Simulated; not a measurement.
# HfO2 (model structure, started from the tetragonal ZrO2 type, P4₂/nmc, No. 137, 6 atoms in the cell; like a known high-temperature phase): properties by level of theory

```json
[
 {"level (code)": "LDA", "equilibrium lattice constant a (Å)": "3.537", "lattice parameter c (Å)": "5.102", "cohesive energy (eV/atom)": "8.88"},
 {"level (code)": "PBE", "equilibrium lattice constant a (Å)": "3.604", "lattice parameter c (Å)": "5.264", "cohesive energy (eV/atom)": "7.63"},
 {"level (code)": "PBEsol", "equilibrium lattice constant a (Å)": "3.567", "lattice parameter c (Å)": "5.166", "cohesive energy (eV/atom)": "8.13"}
]
```

The program's density-functional and Hartree–Fock values are scalar-relativistic unless marked +SOC, with PAW data made under PBE.

A model structure was made by putting elements into a prototype or built by hand; it is no filed structure, need not be a known phase, and can be a saddle point held by its symmetry.

The program is an electronic-structure code.
